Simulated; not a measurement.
**O on the 1x1 (101) surface of tetragonal ZrO2 (a metastable polymorph) (cut with top plane O), one in a 2x1 cell, started at the site 'over O at depth 1.5 Å'**

Method: HSE06, at the PBE geometry and the start's symmetry (plane waves to 420 eV, PAW).

Slab: 37 atoms, 7.6 Å thick at the start under the adsorbate (thin: gaps and levels are the slab's own); k 2x3x1, smearing 0.01 eV, dipole-corrected; single point; on the structure that PBE left under its start's symmetry; spin-polarised, ending with about 2.0 μB a cell; orders that need a larger cell were not tried, no spin-orbit, no U, no dispersion correction. The program's check for a lower electronic state was not made.

```yaml
adsorption energy against ½ O2(g) at the same level: 2.32 eV
change_of_the_step_from_the_bottom_to_the_top_vacuum_level_against_the_clean_slab: -0.070 eV
height of the binding atom over the mean of the host atoms within 0.3 Å of the top one: 0.584 Å
magnetic_moment_of_the_cell: 2.00 μB
nearest_host_atoms_of_the_binding_atom: O at 2.03 Å, O at 2.15 Å, Zr at 2.44 Å
```

A negative adsorption energy means that the adsorbate is more stable on the surface than in its reference.
